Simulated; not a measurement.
How far PBE and PBEsol part for ZnS, pressure 18 GPa

Start from ZnS in the wurtzite structure (space group P6_3mc, No. 186; a = 3.8451 Å, c = 6.3057 Å).

(Cell as relaxed with PBE.)

Levels (PAW, earlier PAW set): PBE (420 eV, spin-orbit coupling left out); PBEsol (420 eV, spin-orbit coupling left out).

Each level relaxes its own structure.

| base | PBE | PBEsol |
|---|---|---|
| volume per atom | 20.19 Å³ | 19.23 Å³ |
| lattice parameter a | 7.266 bohr | 7.148 bohr |
| band gap | 2.07 eV | 2.15 eV |

One thing is altered: cell and atoms relaxed at a pressure of 18 GPa.

| quantity | PBE | PBEsol |
|---|---|---|
| shift of the gap caused by the change | +0.77 eV | ___ |
| valence-band top at Γ (three highest levels, from the VBM) | 0.00, 0.00, -0.16 eV | ___ |
| lattice parameter a | 6.830 bohr | ___ |
| electron mass (principal values) | 0.18, 0.22, 0.22 mₑ (at Γ) | ___ |
| gap character | direct at Γ | ___ |

Question: What does PBEsol give?

Answer: 
- shift of the gap caused by the change, PBEsol: +0.69 eV
- valence-band top at Γ (three highest levels, from the VBM), PBEsol: 0.00, 0.00, -0.19 eV
- lattice parameter a, PBEsol: 6.751 bohr
- electron mass (principal values), PBEsol: 0.17, 0.22, 0.22 mₑ (at Γ)
- gap character, PBEsol: direct at Γ

PBE's shift of the gap caused by the change lies 0.08 eV above PBEsol's; PBE's lattice parameter a lies 0.079 bohr above PBEsol's (1.2 %); the two agree on the gap character. Neither level is exact; PBEsol is the comparison here, not a measurement.

Load acts through the strain it causes; cell and atoms are relaxed under it. Effective masses come from finite differences of ±0.01 Å⁻¹. Stability against distortions was not tested. Tetrahedral semiconductors of this kind turn to denser phases somewhere between about 1 and 50 GPa; those were not computed, so compressed cells here can lie past the real transition.
